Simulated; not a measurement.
This concerns the energy of the free Zr(0001) sheet (cell A) over Zr (hcp, P6₃/mmc). Reaction: 2 Zr (hcp) → cell A. The sign is products less reactants. The value is per atom of the right-hand side.

Cell A: a sheet of composition Zr2 laid out as a (0001) plane of Zr (hcp, P6₃/mmc), 2 atoms, hexagonal cell of 3.23 Å (9.0 Å²), symmetry P-3m1, 2.3 Å thick under 16 Å of vacuum, in-plane vectors held at the crystal's; planes from bottom to top: Zr × 2; all atoms within 0.5 Å of the crystal's sites, so no reconstruction; a model cell; spin state with PBE: run without spin, k-point mesh 16×16×1.
```yaml
crystal:
  lattice:
    - [3.23061, 0.00000, 0.00000]
    - [1.61530, 2.79779, 0.00000]
    - [0.00000, 0.00000, 18.58284]
  atoms:
    - { symbol: Zr, position: [0.66667, 0.66667, 0.43754] }
    - { symbol: Zr, position: [0.00000, 0.00000, 0.56246] }
```

Reference: Zr (hcp, P6₃/mmc), 2 atoms in the cell, a perfect crystal on lattice vectors that match the other cells', k-point mesh 16×16×9 on the run's own vectors.

Plane-wave PAW calculations with the program, its default PAW set, cutoff 420 eV, 500 eV for r2SCAN. The structures are at rest with PBE, within the held lattices; other levels are single points on them. Neutral cells; Fermi-Dirac smearing of at most 0.10 eV in the solids, energies taken to zero width. The lattices are those relaxed with PBE or held as stated, so at other levels the solids can be strained, which adds to the spread. A dispersion term (D3(BJ), or D4 for r2SCAN) was computed beside these levels and is taken off wherever the name lacks it. Nuclei at rest; no vibrational terms. Cell A has symmetry P-3m1 and got no random move, so less symmetric positions, which may lie lower, weren't tried.

Problem. Predict the value from PBE.

Solution. 860 meV/atom, for 2 Zr (hcp) → cell A.

Problem. What do the other levels give, and how wide is the spread?

Solution. 
```
Method  value (meV/atom)  less PBE
------  ----------------  --------
r2SCAN               945        85
```

The levels span 85 meV/atom, from PBE (860) to r2SCAN (945).
